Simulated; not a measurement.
## Response to strain and stress in MgS

Take MgS in the rock salt structure (space group Fm-3m, No. 225; a = 5.2297 Å) as the base. Axes: x, y, z lie along the cube axes.

Strains are applied to the cell and any free atomic positions relax; under biaxial strain the out-of-plane vector relaxes too; under stress the whole cell relaxes.

All numbers come from an electronic-structure code, PBE, PAW, cutoff 420 eV, no SOC.

Candidates:
(a) uniaxial stress, 2 GPa compression along x
(b) strain tensor (xx, yy, zz, yz, xz, xy) = (+1.63, +1.73, +1.46, −0.68, +0.41, −0.89) %
(c) isotropic strain −1.89 %
(d) biaxial strain +0.99 %, plane normal [110], relaxed out of plane

For the base:

- Band gap: 2.76 eV

Question: Order them by band gap, highest first.

Answer: (c) isotropic strain −1.89 % (2.88 eV), (a) uniaxial stress, 2 GPa compression along x (2.69 eV), (d) biaxial strain +0.99 %, plane normal [110], relaxed out of plane (2.66 eV), (b) strain tensor (xx, yy, zz, yz, xz, xy) = (+1.63, +1.73, +1.46, −0.68, +0.41, −0.89) % (2.55 eV)

A biaxial case was relaxed in a doubled cell and then solved in the primitive one. Beyond what the load breaks, stability against distortions was not tested.
